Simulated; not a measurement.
A structure of Si 9H (hccchhchc) (a stacking that need not occur in nature) off equilibrium:

```xyz
18
Lattice="3.8679 0.0000 0.0000 -1.9339 3.3497 0.0000 0.0000 0.0000 28.4230" Properties=species:S:1:pos:R:3 pbc="T T T"
Si     0.0000     0.0000     0.0000
Si     0.0000     0.0000     2.3686
Si     0.0000     4.4662     3.1581
Si     0.0000     4.4662     5.5267
Si     0.0000     2.2331     6.3162
Si     0.0000     2.2331     8.6848
Si     0.0000     0.0000     9.4743
Si     0.0000     0.0000    11.8429
Si     0.0000     4.4662    12.6324
Si     0.0000     4.4662    15.0010
Si     0.0000     0.0000    15.7905
Si     0.0000     0.0000    18.1591
Si     0.0000     4.4662    18.9486
Si     0.0000     4.4662    21.3172
Si     0.0000     2.2331    22.1067
Si     0.0000     2.2331    24.4753
Si     0.0000     4.4662    25.2648
Si     0.0000     4.4662    27.6334
```

Calculation: PBE (plane waves to 420 eV, PAW). No spin–orbit coupling. Its k-point mesh 9×9×2, Fermi–Dirac width 0.01 eV.

### Question
What forces act on the atoms (eV/Å, in the order given), and what is the pressure?

### Answer
```
atom     Fx     Fy      Fz
----  -----  -----  ------
Si1   0.000  0.000  -0.128
Si2   0.000  0.000   0.121
Si3   0.000  0.000   0.048
Si4   0.000  0.000  -0.007
Si5   0.000  0.000  -0.006
Si6   0.000  0.000   0.004
Si7   0.000  0.000   0.005
Si8   0.000  0.000  -0.048
Si9   0.000  0.000  -0.105
Si10  0.000  0.000   0.069
Si11  0.000  0.000  -0.066
Si12  0.000  0.000   0.108
Si13  0.000  0.000   0.057
Si14  0.000  0.000  -0.055
Si15  0.000  0.000  -0.124
Si16  0.000  0.000   0.126
Si17  0.000  0.000   0.057
Si18  0.000  0.000  -0.056
```

Pressure: -0.07 GPa.
